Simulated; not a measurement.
An input (PBEsol/PAW, scalar-relativistic without spin-orbit coupling):

Input:
```yaml
crystal:
  lattice:
    - [0, 2.7247820013, 2.6839102713]
    - [2.7247820013, 0, 2.6839102713]
    - [2.7247820013, 2.7247820013, 0]
  atoms:
    - { symbol: Mg, position: [0, 0, 0] }
    - { symbol: Se, position: [0.5, 0.5, 0.5] }
basis: { ecutwfc: 420, ecutrho_ratio: 4, xc_grid: 2, fft_grid_basis: typed }
kpoints: { mp_grid: { grid: [10, 10, 10] } }
hamiltonian:
  xc: pbesol
  dispersion: none
  pseudopotentials: { kind: paw }
scf: { occupations: { method: fermi_dirac, width: 0.05 }, convergence: { dr2_threshold: 0.0000000002 } }
relax: { f_tol: 0.005, max_steps: 50 }
output: { forces: true, stress: true }
checkpoint: { write: state.ck, write_every: 1000 }
```

Problem. Which symmetry and how many k-points will the program report, and about how many plane waves at Γ?

Solution. Space group I4/mmm (ITA 139) with 16 operations, k-points 102 of 1000, and 749 plane waves at Γ.

Problem. And the final pressure?

Solution. 1.04 GPa (compression positive).

The cells carry an imposed strain or load. Stability against distortions was not tested. The cell was made from MgSe in the rock salt structure (space group Fm-3m, No. 225) by this change: uniaxial strain ε_zz = −1.50 %.
